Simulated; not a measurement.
## What H interstitial (started 2.43 Å from the nearest host atom), symmetric start does to InP

The parent structure is a 16-atom supercell of InP in the zinc blende structure (space group F-43m, No. 216; a = 5.960 Å) at its relaxed geometry.

One thing is altered: a neutral H interstitial (started 2.43 Å from the nearest host atom), symmetric start, atoms relaxed at fixed cell.

Computed with PBE, no SOC. Settings: 4×4×4 k-points, 0.01 eV Fermi–Dirac smearing.

The pressure goes from zero to 0.2 GPa and the largest displacement of a host atom from its site in the perfect cell comes out as 0.05 Å.

The magnetic state is the one reached from the starting moments; the real material's order can differ, and small cells can't hold many antiferromagnetic ones. In so small a cell the defect repeats every few ångströms: this is an ordered compound, not a dilute defect. The mesh was chosen for an insulator and is coarse for the gapless case. The defect started on the symmetric site and kept its symmetry, so it may sit on a saddle. The defect cell is spin-polarised and ends with 1.0 μB.
